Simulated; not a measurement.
A self-consistent single point of a (110) slab of ZnF2 (cut from a parent of space group no. 136; 12 atoms in the cell) with the unnamed code.

Method of the run: PBEsol-D4, PAW files made with PBE (plane waves; the unnamed code).

```xyz
12
Lattice="3.1329 0.0000 0.0000 0.0000 6.6510 0.0000 0.0000 0.0000 15.9441" Properties=species:S:1:pos:R:3 pbc="T T T"
Zn     1.5664     2.8504     6.3093
Zn     0.0000     6.1759     6.3093
Zn     1.5664     6.1759     9.6348
Zn     0.0000     2.8504     9.6348
F      0.0000     2.8504     5.0000
F      0.0000     2.8504     7.6187
F      1.5664     4.8666     6.3093
F      1.5664     0.8342     6.3093
F      0.0000     6.1759     8.3255
F      0.0000     6.1759    10.9441
F      1.5664     1.5411     9.6348
F      1.5664     4.1597     9.6348
```

Reference input (self-consistent single point, DFT, PBEsol, plane waves, PAW files made with PBE): basis.ecutwfc = 30.9 Ry; kpoints.mp_grid.grid = 9 4 1; hamiltonian.xc = pbesol; hamiltonian.pseudopotentials = {kind: paw} (the program's default PAW files); scf.occupations.method = fermi_dirac; scf.occupations.width = 0.0073 Ry. This run's input differs from it in these lines:

```diff
@@ -26,2 +26,3 @@
   xc: pbesol
+  dispersion: d4
   pseudopotentials:
```

Output, abridged:

```
SCF iter   1: F=—  HF=-19536.895442 eV  |F-HF|=—  |Δ(HF+E_count)|=         —  Δρ=7.20e-2  dr2=1.75e1  ethr=3.10e-3  ⟨swp⟩=6.9  Hψ=4218  notcnv=0  defer=18
all-band conjugate gradients solve this SCF's bands
preconditioner: auto → Resta (q_TF=auto, 2.248 Å⁻¹)
SCF iter   2: F=—  HF=-19531.667443 eV  |F-HF|=—  |Δ(HF+E_count)|=    5.23e0  Δρ=3.41e-2  dr2=1.46e0  ethr=3.10e-3  ⟨swp⟩=3.6  Hψ=2081  notcnv=0  defer=100
   [... lines left out ...]
SCF iter   7: F=—  HF=-19531.200290 eV  |F-HF|=—  |Δ(HF+E_count)|=   2.14e-4  Δρ=1.25e-4  dr2=5.85e-5  ethr=8.01e-7  ⟨swp⟩=2.0  Hψ=1445  notcnv=0  defer=82
SCF iter   8: F=—  HF=-19531.200511 eV  |F-HF|=—  |Δ(HF+E_count)|=   2.21e-4  Δρ=4.09e-5  dr2=2.99e-6  ethr=5.63e-8  ⟨swp⟩=2.0  Hψ=1568  notcnv=0  defer=84
SCF iter   9: F=—  HF=-19531.200516 eV  |F-HF|=—  |Δ(HF+E_count)|=   5.09e-6  Δρ=2.51e-5  dr2=1.21e-6  ethr=2.87e-9  ⟨swp⟩=2.0  Hψ=1608  notcnv=0  defer=84
SCF iter  10: F=-19531.200515 eV  HF=-19531.200515 eV  |F-HF|=4.14e-8  |Δ(HF+E_count)|=   4.64e-7  Δρ=5.66e-6  dr2=7.19e-8  ethr=9.62e-11  ⟨swp⟩=15.7  Hψ=6216  notcnv=0
SCF 1 converged in 10 iterations: F = -19531.200515 eV  dr2 = 7.19e-8
Free energy (F): -19531.200515 eV
Internal energy: -19531.200514 eV  (E = F + TS)
E sigma→0 (E₀):  -19531.200515 eV
Entropy (-TS):   -0.000001 eV (-0.000 meV/atom)
Fermi energy:    -1.361248 eV
--- Forces (eV/Å), atoms counted from 1 ---
  atom   1  Zn     0.00000000     0.00000000    -1.46369415
  atom   2  Zn     0.00000000     0.00000000     0.91109130
  atom   3  Zn     0.00000000     0.00000000     1.46369415
  atom   4  Zn     0.00000000     0.00000000    -0.91109130
  atom   5  F      0.00000000     0.00000000     0.96371808
  atom   6  F      0.00000000     0.00000000     0.48774428
  atom   7  F     -0.00000000     1.06278078    -0.32799807
  atom   8  F      0.00000000    -1.06278078    -0.32799807
   [... lines left out ...]
  atom  12  F      0.00000000    -1.06278078     0.32799807
--- Stress (GPa, compression-positive) ---
       -3.134335       0.000000       0.000000
        0.000000      -0.151540       0.000000
        0.000000       0.000000      -0.998904
  P = ⅓ Tr σ = -1.4283 GPa (-14.283 kbar)
  The stress holds the Pulay correction. Without it, at fixed plane waves, as pw.x and ABINIT print it: P = -1.6709 GPa
```

The run converged in 10 iterations. Against the reference run the largest force goes from 1.488 to 1.464 eV/Å and the gap on the mesh stays at 2.599 eV.

The starting cell comes from a database of computed structures (which also holds hypothetical and non-ambient phases and stackings), without a prior relaxation at this level. The slab is cut from that crystal, and its faces are unrelaxed. Spin polarisation is off, though cut faces can carry moments; a gap of a slab can lie between surface states. Forces in this geometry exceed 1 eV/Å.

Keys are those of the unnamed code.
